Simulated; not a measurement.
Start of a relaxation of ferroelectric LiNbO3 strained to diamond (strained as in a stack):

```yaml
crystal:
  lattice:
    - [5.05093, 0.00000, 0.00000]
    - [-2.52547, 4.37424, 0.00000]
    - [0.00000, 0.00000, 14.20319]
  atoms:
    - { symbol: Li, position: [0.00000, 0.00000, 0.21828] }
    - { symbol: Li, position: [0.66667, 0.33333, 0.05162] }
    - { symbol: Nb, position: [0.33333, 0.66667, 0.16619] }
    - { symbol: Nb, position: [0.66667, 0.33333, 0.33286] }
    - { symbol: O, position: [0.03868, 0.71414, 0.10340] }
    - { symbol: O, position: [0.67546, 0.96132, 0.10340] }
    - { symbol: O, position: [0.00880, 0.38081, 0.27006] }
    - { symbol: O, position: [0.28586, 0.32453, 0.10340] }
    - { symbol: O, position: [0.37201, 0.99120, 0.27006] }
    - { symbol: O, position: [0.61919, 0.62799, 0.27006] }
    - { symbol: Li, position: [0.66667, 0.33333, 0.55162] }
    - { symbol: Li, position: [0.33333, 0.66667, 0.38495] }
    - { symbol: Nb, position: [0.00000, 0.00000, 0.49953] }
    - { symbol: Nb, position: [0.33333, 0.66667, 0.66619] }
    - { symbol: O, position: [0.70534, 0.04747, 0.43673] }
    - { symbol: O, position: [0.34213, 0.29466, 0.43673] }
    - { symbol: O, position: [0.67546, 0.71414, 0.60340] }
    - { symbol: O, position: [0.95253, 0.65787, 0.43673] }
    - { symbol: O, position: [0.03867, 0.32453, 0.60340] }
    - { symbol: O, position: [0.28586, 0.96132, 0.60340] }
    - { symbol: Li, position: [0.33333, 0.66667, 0.88495] }
    - { symbol: Li, position: [0.00000, 0.00000, 0.71828] }
    - { symbol: Nb, position: [0.66667, 0.33333, 0.83286] }
    - { symbol: Nb, position: [0.00000, 0.00000, 0.99953] }
    - { symbol: O, position: [0.37201, 0.38081, 0.77006] }
    - { symbol: O, position: [0.00880, 0.62799, 0.77006] }
    - { symbol: O, position: [0.34213, 0.04747, 0.93673] }
    - { symbol: O, position: [0.61919, 0.99120, 0.77006] }
    - { symbol: O, position: [0.70534, 0.65787, 0.93673] }
    - { symbol: O, position: [0.95253, 0.29466, 0.93673] }
```

All values below come from PBE (plane waves to 420 eV, PAW). Scalar-relativistic, without spin–orbit coupling; the runs are not spin-polarised. Its k-point mesh 6×6×2, Fermi–Dirac width 0.01 eV.

Held fixed: cell quantities a, b, gamma; free forces relaxed under 0.02 eV/Å.

What does it relax into, and how much energy is released?

The energy falls by 0.285 eV, and the end has space group R3c, which the start had and the run cannot lower.

```yaml
crystal:
  lattice:
    - [5.05093, 0.00000, 0.00000]
    - [-2.52547, 4.37424, 0.00000]
    - [0.00000, 0.00000, 14.23648]
  atoms:
    - { symbol: Li, position: [0.00000, 0.00000, 0.21598] }
    - { symbol: Li, position: [0.66667, 0.33333, 0.04931] }
    - { symbol: Nb, position: [0.33333, 0.66667, 0.16692] }
    - { symbol: Nb, position: [0.66667, 0.33333, 0.33358] }
    - { symbol: O, position: [0.02783, 0.70561, 0.10392] }
    - { symbol: O, position: [0.67778, 0.97217, 0.10392] }
    - { symbol: O, position: [0.01111, 0.37227, 0.27059] }
    - { symbol: O, position: [0.29439, 0.32222, 0.10392] }
    - { symbol: O, position: [0.36116, 0.98889, 0.27059] }
    - { symbol: O, position: [0.62773, 0.63884, 0.27059] }
    - { symbol: Li, position: [0.66667, 0.33333, 0.54931] }
    - { symbol: Li, position: [0.33333, 0.66667, 0.38265] }
    - { symbol: Nb, position: [0.00000, 0.00000, 0.50025] }
    - { symbol: Nb, position: [0.33333, 0.66667, 0.66692] }
    - { symbol: O, position: [0.69449, 0.03894, 0.43726] }
    - { symbol: O, position: [0.34445, 0.30551, 0.43726] }
    - { symbol: O, position: [0.67778, 0.70561, 0.60392] }
    - { symbol: O, position: [0.96106, 0.65555, 0.43726] }
    - { symbol: O, position: [0.02783, 0.32222, 0.60392] }
    - { symbol: O, position: [0.29439, 0.97217, 0.60392] }
    - { symbol: Li, position: [0.33333, 0.66667, 0.88265] }
    - { symbol: Li, position: [0.00000, 0.00000, 0.71598] }
    - { symbol: Nb, position: [0.66667, 0.33333, 0.83358] }
    - { symbol: Nb, position: [0.00000, 0.00000, 0.00025] }
    - { symbol: O, position: [0.36116, 0.37227, 0.77059] }
    - { symbol: O, position: [0.01111, 0.63884, 0.77059] }
    - { symbol: O, position: [0.34445, 0.03894, 0.93726] }
    - { symbol: O, position: [0.62773, 0.98889, 0.77059] }
    - { symbol: O, position: [0.69449, 0.65555, 0.93726] }
    - { symbol: O, position: [0.96106, 0.30551, 0.93726] }
```
